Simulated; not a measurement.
Base system: ScCu in the CsCl type structure (space group Pm-3m, No. 221; a = 3.210 Å; relaxed with 0.1 eV smearing).

Level of theory: PBEsol/PAW, spin-orbit coupling left out.

For the base:

The pressure comes out as 0.0 GPa and the band gap is zero.

Perturbation: the cell is scaled by 1.0026 in all directions, atoms relaxed at fixed cell.

Q: Estimate the effect on the energy relative to the base.

A: The energy increases by 0.3 meV/atom.

Q: What happens to the pressure?

A: The pressure goes from zero to -0.8 GPa.

Q: What happens to the band gap?

A: The band gap remains zero.

The cells carry an imposed strain or load. Stability against distortions was not tested. All final runs are without spin polarisation.
